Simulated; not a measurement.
# cubic SrRuO3 (0 0 1) on cubic SrTiO3 (0 0 1) (film strained to the substrate, faces as cut; started ferromagnetic)

A periodic stack without vacuum, cubic SrRuO3 (0 0 1) on cubic SrTiO3 (0 0 1) (film strained to the substrate, faces as cut; started ferromagnetic): substrate slab Sr4O10Ti3, film Sr3Ru2O7, surface cells [[0, 1], [-1, 0]] and [[0, 1], [-1, 0]], film strained by -0.8 and -0.8 %, faces OSr/OSr and OSr/OSr as cut (like faces can put a slab off its formula).

The start was prepared with a machine-learned potential, and the result is a stationary point not shown to be a minimum, with the in-plane cell held and forces under 0.04 eV/Å. At the wider interface the film's Sr sits midway between two substrate Sr, a registry held by near-symmetry, and not over O as at the narrower one, so sliding the film could close that gap; the film can end far from its bulk form.

All values below come from PBE (plane waves to 420 eV, PAW). Spin–orbit coupling is left out; PBE gaps are too small against experiment. Its k-point mesh 8×8×1, Fermi–Dirac width 0.05 eV.

- interface area = 15.5 Å²
- period = 25.18 Å
- gaps between the outermost planes at the two interfaces = 3.03 and 2.26 Å
- Sr–Sr contacts across the interfaces within 1.22 times the sum of covalent radii = 6, mean 3.93 Å
- O–Sr contacts across the interfaces within 1.22 times the sum of covalent radii = 2, mean 2.47 Å

```yaml
crystal:
  lattice:
    - [3.93675, 0.00000, -0.02365]
    - [0.00000, 3.93679, 0.00038]
    - [0.17804, -1.96598, 25.18159]
  atoms:
    - { symbol: Sr, position: [0.95930, 0.02736, 0.05463] }
    - { symbol: O, position: [0.45920, 0.52329, 0.04651] }
    - { symbol: Sr, position: [0.95893, 0.10235, 0.20495] }
    - { symbol: Ti, position: [0.45917, 0.56213, 0.12434] }
    - { symbol: O, position: [0.95894, 0.56276, 0.12560] }
    - { symbol: O, position: [0.45891, 0.06276, 0.12561] }
    - { symbol: O, position: [0.45849, 0.60178, 0.20381] }
    - { symbol: Sr, position: [0.95834, 0.17883, 0.35826] }
    - { symbol: Ti, position: [0.45895, 0.64090, 0.28223] }
    - { symbol: O, position: [0.95837, 0.64076, 0.28193] }
    - { symbol: O, position: [0.45844, 0.14078, 0.28197] }
    - { symbol: O, position: [0.45805, 0.67973, 0.36006] }
    - { symbol: Sr, position: [0.95746, 0.25366, 0.50835] }
    - { symbol: Ti, position: [0.45790, 0.72008, 0.44098] }
    - { symbol: O, position: [0.95799, 0.71903, 0.43888] }
    - { symbol: O, position: [0.45804, 0.21923, 0.43929] }
    - { symbol: O, position: [0.45742, 0.75796, 0.51697] }
    - { symbol: Sr, position: [0.45991, 0.32462, 0.64821] }
    - { symbol: Ru, position: [0.95953, 0.85875, 0.71666], spin: 2.0 }
    - { symbol: O, position: [0.95882, 0.35879, 0.71675] }
    - { symbol: O, position: [0.45942, 0.85918, 0.71754] }
    - { symbol: O, position: [0.95994, 0.81922, 0.63738] }
    - { symbol: Sr, position: [0.45940, 0.39926, 0.79791] }
    - { symbol: Ru, position: [0.95883, 0.93860, 0.87677], spin: 2.0 }
    - { symbol: O, position: [0.95878, 0.43801, 0.87559] }
    - { symbol: O, position: [0.45882, 0.93807, 0.87572] }
    - { symbol: O, position: [0.95929, 0.89869, 0.79676] }
    - { symbol: Sr, position: [0.45859, 0.47406, 0.94786] }
    - { symbol: O, position: [0.95825, 0.97855, 0.95683] }
```
